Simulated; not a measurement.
For SiGe (model structure, started from the NiAs type, P6₃/mmc, No. 194, 4 atoms in the cell), LDA (PAW) gives:

| Quantity | Result |
|---|---|
| equilibrium lattice constant a | 3.522 Å |
| c axis length | 6.412 Å |
| bulk modulus | 83.6 GPa |
| cohesive energy | 4.61 eV/atom |

What does r²SCAN (plane waves, PAW) give for the same quantities?


- lattice constant a: 3.669 Å (goes up by 4.2 %)
- lattice parameter c: 6.188 Å (decreases by 3.5 %)
- bulk modulus: 75.1 GPa (falls by 10 %)
- cohesive energy: 3.75 eV/atom (decreases by 0.86 eV/atom)

Changes are worked out from the printed values.

Unless a cell is named, each level is at its own relaxed cell (LDA 17.22, r²SCAN 18.04 Å³/atom).

Caveats: the bulk modulus is −V dP/dV from two relaxed cells at ±2 % in volume (LDA, r²SCAN). The program's density-functional and Hartree–Fock values are scalar-relativistic unless marked +SOC, with PAW data made under PBE.

A model structure was made by putting elements into a prototype or built by hand; it is no filed structure, need not be a known phase, and can be a saddle point held by its symmetry.
